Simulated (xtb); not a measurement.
xtb 6.7.1, GFN2-xTB: Mg(acac)(hfac)(dme), 45 atoms. The geometry is a generated start, not checked to be a minimum at this level.

| Property | Value |
|---|---|
| method | GFN2-xTB |
| --acc | 1 (default) |
| --etemp (K) | 300 (default) |
| detailed input (--input) | none: ANC optimiser, Lindh (1995) Hessian, microcycle=20, maxdispl=1.0, hlow=0.01 (default) |
| basis functions | 132 |
| valence electrons | 154 |

The structure is relaxed from this start with --opt LEVEL for the levels crude, sloppy, loose, lax, normal, tight, vtight, extreme, once each. Up to the end of the extreme run atoms move by at most 0.47 Å along an axis.

Task: Choose the cheapest level whose final energy lies within 5 meV of that of extreme.

Result: normal: 16 cycles against 37, ending 0.71 meV above.

| level | cycles | energy above the extreme run (meV) | gradient norm (eV/Å) |
|---|---|---|---|
| crude | 1 | 13 | 0.080 |
| sloppy | 1 | 13 | 0.080 |
| loose | 1 | 13 | 0.080 |
| lax | 1 | 13 | 0.080 |
| normal | 16 | 0.71 | 0.045 |
| tight | 30 | 0.019 | 0.0085 |
| vtight | 33 | under 0.01 | 0.0097 |
| extreme | 37 | — | 0.0022 |
